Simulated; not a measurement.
Consider WSe2 in the 2H-MoS2 type structure (space group P6_3/mmc, No. 194; a = 3.231 Å, c = 12.411 Å; layered, stacked along the Cartesian z axis).

Modification: the layers are restacked (two layers a cell, second turned by 180° and shifted by [0, 0], start P6_3/mmc; shifts [u, v] are in units of the layer's in-plane vectors (at 120° in hexagonal layers), while a₁, a₂ are such vectors taken at 60°) and relaxed. This stacking is the 2H one again, so the crystal is unchanged.

Levels (PAW): PBEsol-D3(BJ) (420 eV, spin-orbit coupling left out); r2SCAN (500 eV, no SOC); HSE06 (420 eV, no spin-orbit coupling); PBEsol+SOC (420 eV, spin-orbit coupling included).

One geometry, relaxed with PBEsol-D3(BJ), under each level:

The valence-band top lists the three highest levels at Γ (Kramers pairs under SOC), from the VBM.

| level | band gap | valence-band top at Γ |
|---|---|---|
| PBEsol-D3(BJ) | 0.67 eV | 0.00, -0.78, -1.48 eV |
| r2SCAN | 0.83 eV | – |
| HSE06 | 1.14 eV | – |
| PBEsol+SOC | 0.60 eV | 0.00, -0.87, -1.36 eV |

Single points use the geometry relaxed with PBEsol-D3(BJ). The hybrid gap comes from the SCF mesh plus the semilocal run's edge points and a few special points and is an upper bound. The spin-orbit shifts are approximate. With W present, leaving out spin-orbit coupling can change the band edges. Stability against distortions to lower symmetry was not tested. No dispersion term is included in some or all runs, though the crystal is layered or molecular.
